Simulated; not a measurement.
## Thickness series in GaSe

The parent structure is GaSe in the beta-GaS type structure (space group P6_3/mmc, No. 194; a = 3.769 Å, c = 15.964 Å; layered, stacked along the Cartesian z axis).

Free-standing slabs (4 atom(s) a layer) normal to the stacking axis with 15 Å of vacuum; in-plane cell relaxed.

Calculations: unnamed code, PBE-D3(BJ), PAW, cutoff 420 eV, no SOC, earlier PAW set.

Notes on the quantities. layer's space group: with vacuum.

| variant | band gap | thickness between the outermost nuclei | gap character | layer's space group | smallest direct gap |
|---|---|---|---|---|---|
| base | 0.87 eV | – | – | – | 0.87 eV |
| 1 layer | 2.05 eV | 4.81 Å | indirect, K–Γ (79 % along) → Γ | P-6m2 (No. 187) | 2.16 eV |
| 2 layers | 1.54 eV | 12.81 Å | indirect, k = (0, 0.100, 0) in the run's primitive reciprocal basis → Γ | P-3m1 (No. 164) | 1.59 eV |
| 3 layers | 1.30 eV | 20.78 Å | indirect, Γ–M (12 % along) → Γ | P-6m2 (No. 187) | 1.33 eV |
| 4 layers | 1.17 eV | 28.76 Å | indirect, K–Γ (90 % along) → Γ | P-3m1 (No. 164) | 1.19 eV |

Stability against distortions was not tested. k-point labels follow each cell's own Brillouin zone.
